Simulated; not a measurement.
Structure of amorphous Si24O51Sc2 (periodic cell): The frame is taken from the quench, at a set temperature of 300 K (mean kinetic temperature of the stretch 307 K), run with the CHGNet potential and a short-range wall. O atoms were pushed apart under 1.9 Å during the dynamics, to hinder bonds among them. The volume is set by the preparation, not predicted. It is a model cell: composition and starting density were chosen by hand, and all elements were melted together. The stretch lasted under a few ps.

```xyz
77
Lattice="10.4835 0.0000 0.0000 0.0000 10.4835 0.0000 0.0000 0.0000 10.4835" Properties=species:S:1:pos:R:3 pbc="T T T"
Si     2.8249     2.8069     5.4506
Si     0.1501     6.2856     5.9340
Si     6.9565     0.1437     6.8801
Si     8.0329     5.0557     4.5006
Si     0.7762     0.2592     0.9997
Si     2.9738    10.2688     2.6633
Si     5.5406     6.2524     3.2823
Si     5.3216     9.2663     3.4373
Si     7.6048     7.4874    10.1615
Si     0.2936     3.4508     6.8326
Si     4.1466     2.5862     2.4588
Si     2.0971     9.4409     8.1331
Si     8.5117     2.1295     5.3014
Si     7.5692     1.8193     9.5067
Si     9.7434     8.5594     1.5407
Si     9.5920     0.5760     3.0499
Si     6.2068     6.0598     6.8181
Si     3.4132     5.7131     5.6887
Si     6.5700     4.7692     9.6506
Si     0.3524     1.4127     8.8749
Si     8.4739     8.0990     7.2322
Si     4.0657     5.1132     0.8431
Si     6.7314     1.1880     1.8458
Si     3.3001    10.3665     5.4816
O      1.2026     2.9611     5.5814
O      2.8253     5.9673     0.3389
O      0.3755     7.4287     1.2537
O      3.6038     1.1080     1.9925
O      6.6693     0.9345     0.2211
O      2.3124    10.4643     4.1072
O      7.1400     1.3380     5.7639
O      4.9908     6.0991     1.7667
O      5.9608     7.8104     3.7061
O      2.5860     9.4131     6.5381
O      9.5832     9.3632     3.0113
O      8.3325     3.4137     4.2987
O     10.0177     9.8553     0.5034
O      8.2566     7.9720     1.1004
O      9.2772     2.7052     6.6333
O      4.5535     6.3268     6.7022
O      3.2843     4.1812     6.0743
O      5.0863     4.5541    10.1975
O      0.8251     0.0905     8.0206
O      8.3574     1.2075     2.1985
O      7.1922     7.3029     6.6788
O      3.5531     3.7182     1.5872
O      7.1042     5.6699     3.2561
O      0.8409     2.8191     8.2254
O      6.4075     5.0405     8.0600
O      3.3456     1.4148     6.1058
O      0.5149     1.0467     2.4636
O      8.2579     9.6298     6.8378
O      4.7490     9.9871     4.8097
O      6.9597     5.1325     5.7140
O      2.0331     9.7908     1.3954
O      6.2250    10.2605     2.5693
O      9.9285     7.5907     6.5963
O      8.6640     7.7582     8.8561
O      1.8087     6.3941     5.6014
O      4.3681     5.7908     4.2741
O      7.3770     5.9133    10.4357
O      4.0963     9.1088     2.3966
O      1.6507     8.0788     8.8938
O      1.0745     1.2590    10.3203
O      0.1526     5.0480     7.0402
O      7.4515     3.3501     9.7646
O      3.4182     9.9022     8.9482
O      9.0947     1.4372     9.2386
O      5.6381     9.7813     7.1999
O      9.5272     5.8240     4.6960
O      3.5688     2.7967     3.9722
O      6.2576     8.2986     9.7441
O      9.5281     1.0643     4.5573
O      6.7364     1.1113     8.2767
O      5.8544     2.3953     2.3654
Sc     5.4113     9.9355     9.1831
Sc     2.0144     7.8178     0.3286
```

Computed with PBE, scalar-relativistic without spin-orbit coupling (plane waves to 420 eV, PAW). Sampling: the zone centre alone; Fermi-Dirac width 0.02 eV; no spin polarisation.

Q: What static pressure (without the ions' kinetic part) does the frame have on this sampling and cutoff?

A: 5.1 kbar

Q: Give the DFT forces beside those of the CHGNet potential, and the mean absolute difference of the components.

A: 
```tsv
atom	Fx	Fy	Fz	Fx CHGNet	Fy CHGNet	Fz CHGNet
Si1	0.36	-1.28	-1.81	0.32	-1.21	-1.60
Si2	-0.38	-0.93	-0.23	-0.32	-0.87	-0.27
Si3	-0.39	0.80	0.61	-0.36	0.70	0.40
Si4	0.04	-0.24	-0.58	0.12	-0.28	-0.69
Si5	-0.72	1.54	1.03	-0.52	1.16	1.12
Si6	0.44	0.09	-1.44	0.32	-0.13	-1.67
Si7	1.84	1.13	-0.42	1.68	1.03	-0.29
Si8	0.92	-0.46	0.39	0.93	-0.49	0.41
Si9	0.90	1.45	-0.77	0.89	1.41	-0.68
Si10	-1.68	-0.73	0.07	-1.72	-0.63	0.05
Si11	0.93	-2.24	2.12	1.12	-2.39	2.08
Si12	-0.02	0.49	-0.15	-0.15	0.45	-0.22
Si13	0.76	0.38	-0.05	0.65	0.17	-0.02
Si14	0.27	-2.24	-0.49	0.18	-2.30	-0.44
Si15	-2.09	-0.65	-0.18	-1.95	-0.66	-0.08
Si16	-1.39	-1.76	0.58	-1.40	-1.71	0.56
Si17	-0.64	-1.52	-0.13	-0.76	-1.53	-0.21
Si18	0.25	1.75	-1.22	-0.11	1.78	-1.36
Si19	0.46	-0.87	-0.84	0.47	-0.83	-0.81
Si20	-2.04	-0.95	0.30	-2.16	-0.97	0.22
Si21	1.69	-1.52	1.79	1.85	-1.60	1.57
Si22	-0.64	0.33	-0.12	-0.54	0.35	-0.06
Si23	1.80	-3.00	1.24	1.73	-2.99	1.24
Si24	-0.33	0.91	0.01	-0.27	0.76	0.03
O25	0.11	-0.30	-0.65	0.09	-0.38	-0.73
O26	-0.20	0.89	-0.06	-0.24	0.73	-0.11
O27	-0.24	0.60	0.84	-0.38	0.60	0.70
O28	0.30	1.16	-0.04	0.28	1.38	0.03
O29	0.38	0.68	-0.80	0.44	0.62	-0.84
O30	0.37	-0.64	0.73	0.40	-0.61	0.80
O31	0.34	-0.22	-0.48	0.34	-0.21	-0.39
O32	0.12	-0.06	0.70	0.08	-0.13	0.67
O33	-0.54	0.32	-0.07	-0.61	0.43	-0.09
O34	-0.13	-0.93	0.06	-0.10	-0.82	-0.07
O35	0.21	0.16	-0.70	0.17	0.24	-0.74
O36	-0.49	0.71	0.02	-0.54	0.89	0.00
O37	0.08	-0.78	0.30	-0.03	-0.87	0.43
O38	0.58	0.57	-0.07	0.60	0.61	-0.11
O39	0.69	0.41	-0.03	0.74	0.45	-0.04
O40	0.63	0.54	0.28	0.74	0.55	0.33
O41	0.71	0.35	1.46	0.80	0.39	1.44
O42	-0.32	-0.44	-0.02	-0.33	-0.46	-0.09
O43	0.11	0.20	0.47	0.10	0.18	0.46
O44	-1.20	0.70	-0.42	-1.10	0.63	-0.48
O45	-0.38	1.07	0.37	-0.36	1.06	0.41
O46	-0.22	2.01	-1.33	-0.26	2.03	-1.40
O47	0.21	-1.07	0.55	0.17	-1.13	0.69
O48	-0.03	-0.31	0.38	0.04	-0.27	0.44
O49	0.10	0.60	0.83	0.09	0.56	0.97
O50	-0.02	-0.23	0.28	0.02	-0.21	0.24
O51	0.90	0.19	-2.22	0.83	0.19	-2.27
O52	0.04	1.59	-0.10	0.06	1.55	-0.08
O53	0.11	-0.34	-0.54	-0.02	-0.35	-0.40
O54	-0.25	-0.75	-0.55	-0.14	-0.69	-0.64
O55	-0.56	-1.11	-0.34	-0.52	-1.04	-0.27
O56	1.27	1.21	-0.16	1.39	1.39	-0.23
O57	-0.09	0.20	-0.29	-0.27	0.24	-0.24
O58	-0.81	0.05	0.09	-0.94	0.06	0.17
O59	1.15	-0.27	-0.38	1.27	-0.37	-0.36
O60	-1.82	-0.47	0.88	-1.70	-0.45	0.84
O61	0.02	-0.63	-0.30	0.03	-0.68	-0.37
O62	-1.65	-0.91	0.43	-1.64	-0.85	0.62
O63	-0.34	0.41	-0.10	-0.31	0.32	-0.13
O64	0.80	1.63	-0.69	0.75	1.76	-0.65
O65	-0.15	0.03	-0.44	-0.19	0.08	-0.42
O66	-0.94	2.34	0.46	-0.98	2.35	0.39
O67	0.97	0.55	1.13	0.95	0.57	1.03
O68	2.98	-0.30	-0.28	3.10	-0.31	-0.24
O69	-0.04	-0.29	-0.08	-0.01	-0.23	-0.29
O70	0.05	-0.23	0.58	0.10	-0.23	0.63
O71	-0.16	0.04	0.01	-0.19	0.03	-0.09
O72	-0.07	-0.16	0.51	-0.02	-0.05	0.41
O73	-0.77	0.49	1.31	-0.74	0.48	1.30
O74	0.27	0.00	0.33	0.27	0.17	0.36
O75	-2.04	1.69	0.39	-2.08	1.67	0.38
Sc76	-1.01	0.32	-0.89	-0.95	0.17	-0.43
Sc77	0.64	-1.76	-1.06	0.83	-1.30	-0.81
```
(forces in eV/Å)
Mean absolute difference 0.075 eV/Å against an r.m.s. DFT component of 0.89 eV/Å.
